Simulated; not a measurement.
Substrate model: Si(100) surface of dimers buckled in the p(2x2) pattern, one row of 4 dimers, 5 layers, bottom layer H-capped and fixed; cell 7.7 x 15.3 Å; about 6 Å thick over the host's atoms, 24 atoms held; the lower dihydride is canted and the layers over it are shifted sideways by a few tenths of an Å, alike in all states. These are PBE-D3(BJ) (plane waves to 420 eV, PAW) values and carry that method's errors. k mesh 2 x 1 x 1. The slab states were run without spin polarisation. A thicker slab, a larger cell or a denser mesh can move such energies by a tenth of an eV or more. Barriers come from a climbing-image nudged elastic band between relaxed ends, or a saddle search from its top (force threshold 0.05 eV/Å), without zero-point or thermal terms. The saddle order is not shown. The ends were relaxed from one prepared geometry each.

Structure at the top of the path for: H2O dissociates at its O-H bond, O on Si and H on Si (intradimer).

```
CELL_PARAMETERS angstrom
      7.66716     0.00000     0.00000
      0.00000    15.33432     0.00000
      0.00000     0.00000    23.00000
ATOMIC_POSITIONS crystal
  Si 0.20374 0.04272 0.34421
  Si 0.25787 0.29155 0.31189
  Si 0.49510 0.04205 0.31212
  Si 0.54930 0.29351 0.34326
  Si 0.13934 0.15956 0.27912
  Si 0.13688 0.42180 0.27820
  Si 0.61231 0.17464 0.27986
  Si 0.61145 0.41003 0.27731
  Si 0.37565 0.15982 0.21276
  Si 0.37692 0.40963 0.21233
  Si 0.87490 0.16598 0.22449
  Si 0.87511 0.41477 0.22330
  Si 0.37412 0.03392 0.15519
  Si 0.37570 0.28401 0.15496
  Si 0.87381 0.04105 0.16331
  Si 0.87634 0.29037 0.16264
  Si 0.12500 0.06250 0.10330
  Si 0.12500 0.31250 0.10330
  Si 0.62500 0.06250 0.10330
  Si 0.62500 0.31250 0.10330
  H  0.12150 0.15929 0.09419
  H  0.10665 0.02472 0.04367
  H  0.12528 0.40930 0.09446
  H  0.11065 0.27496 0.04348
  H  0.62463 0.15930 0.09444
  H  0.63928 0.02491 0.04349
  H  0.62846 0.40930 0.09422
  H  0.64326 0.27472 0.04366
  Si 0.21320 0.54293 0.33599
  Si 0.25898 0.79421 0.31232
  Si 0.52213 0.54056 0.32100
  Si 0.54958 0.79201 0.34370
  Si 0.13645 0.66406 0.27802
  Si 0.14028 0.92569 0.27951
  Si 0.61178 0.67315 0.27993
  Si 0.61240 0.90948 0.27897
  Si 0.37806 0.65916 0.21372
  Si 0.37636 0.90919 0.21245
  Si 0.87284 0.66691 0.22406
  Si 0.87683 0.91595 0.22452
  Si 0.37409 0.53429 0.15529
  Si 0.37572 0.78294 0.15531
  Si 0.87405 0.54129 0.16324
  Si 0.87619 0.79148 0.16292
  Si 0.12500 0.56250 0.10330
  Si 0.12500 0.81250 0.10330
  Si 0.62500 0.56250 0.10330
  Si 0.62500 0.81250 0.10330
  H  0.12150 0.65929 0.09419
  H  0.10665 0.52472 0.04367
  H  0.12528 0.90930 0.09446
  H  0.11065 0.77496 0.04348
  H  0.62463 0.65930 0.09444
  H  0.63928 0.52491 0.04349
  H  0.62846 0.90930 0.09422
  H  0.64326 0.77473 0.04366
  O  0.53725 0.53095 0.40044
  H  0.36787 0.53308 0.39903
  H  0.57495 0.47250 0.41235
```

The path starts from a water molecule already bound through its O to a dimer Si, not from free water. From there the forward barrier is 0.35 eV and the backward barrier is 1.86 eV. The path length is 3.46 Å and the band iterations comes out as 14. The movable images is 5, the barrier without the D3 term at these geometries is 0.34 eV and the cost of this run is around 60 core-minutes (rough).
